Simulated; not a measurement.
## Convergence test for a (111) slab of KTaO3 (cut from a parent of space group no. 221; 15 atoms in the cell)

```
KTaO3
1.0
    5.64961     0.00000     0.00000
    2.82481     4.89271     0.00000
    0.00000     0.00000    17.76610
K Ta O
3 3 9
Direct
  0.64108   0.31465   0.33206
  0.33025   0.94828   0.46993
  0.98380   0.64554   0.59461
  0.98727   0.65672   0.40460
  0.63527   0.29756   0.53954
  0.30611   0.95355   0.67024
  0.65479   0.79464   0.33336
  0.15430   0.79360   0.34354
  0.15420   0.28092   0.33883
  0.29385   0.47510   0.46828
  0.80622   0.46318   0.46577
  0.80810   0.98455   0.46632
  0.95598   0.15481   0.59261
  0.49567   0.13878   0.59240
  0.45557   0.64189   0.59581
```

Computed with PBEsol, PAW files made with PBE (plane waves).

The starting cell comes from a database of computed structures (which also holds hypothetical and non-ambient phases and stackings), without a prior relaxation at this level. The slab is cut from that crystal, and its faces are unrelaxed. Its atoms were displaced at random. Spin polarisation is off. The two faces of this cut differ, and no dipole correction was used. In the base run, forces exceed 1 eV/Å. Without a gap this mesh is coarse (it stands for a supercell whose shortest in-plane vector is 17 Å).

Held fixed: kpoints.mp_grid.grid = 3 3 1; hamiltonian.xc = pbesol; hamiltonian.pseudopotentials = {kind: paw} (the program's default PAW files); scf.occupations.method = cold; scf.occupations.width = 0.272 eV.

ΔF is the free energy per atom less that of the last row (840 eV).

```json
[
 {"basis.ecutwfc": "170 eV", "ΔF (meV/atom)": "8678.3", "largest force (eV/Å)": "10.059", "plane waves": "2437", "iterations": "21"},
 {"basis.ecutwfc": "210 eV", "ΔF (meV/atom)": "2949.0", "largest force (eV/Å)": "11.305", "plane waves": "3401", "iterations": "33"},
 {"basis.ecutwfc": "250 eV", "ΔF (meV/atom)": "952.5", "largest force (eV/Å)": "10.654", "plane waves": "4431", "iterations": "22"},
 {"basis.ecutwfc": "295 eV", "ΔF (meV/atom)": "248.0", "largest force (eV/Å)": "10.208", "plane waves": "5647", "iterations": "20"},
 {"basis.ecutwfc": "335 eV", "ΔF (meV/atom)": "67.6", "largest force (eV/Å)": "10.215", "plane waves": "6923", "iterations": "22"},
 {"basis.ecutwfc": "380 eV", "ΔF (meV/atom)": "…", "largest force (eV/Å)": "10.223", "plane waves": "8211", "iterations": "24"},
 {"basis.ecutwfc": "420 eV", "ΔF (meV/atom)": "…", "largest force (eV/Å)": "10.220", "plane waves": "9599", "iterations": "21"},
 {"basis.ecutwfc": "485 eV", "ΔF (meV/atom)": "0.63", "largest force (eV/Å)": "10.219", "plane waves": "11949", "iterations": "22"},
 {"basis.ecutwfc": "545 eV", "ΔF (meV/atom)": "0.47", "largest force (eV/Å)": "10.217", "plane waves": "14275", "iterations": "22"},
 {"basis.ecutwfc": "630 eV", "ΔF (meV/atom)": "0.24", "largest force (eV/Å)": "10.215", "plane waves": "17623", "iterations": "21"},
 {"basis.ecutwfc": "735 eV", "ΔF (meV/atom)": "0.16", "largest force (eV/Å)": "10.215", "plane waves": "22267", "iterations": "23"},
 {"basis.ecutwfc": "840 eV", "ΔF (meV/atom)": "0.00", "largest force (eV/Å)": "10.214", "plane waves": "27137", "iterations": "21"}
]
```

Q: Fill in the missing entries.

A: 
- 380 eV, ΔF (meV/atom): 13.0
- 420 eV, ΔF (meV/atom): 2.7

Keys are those of the program.
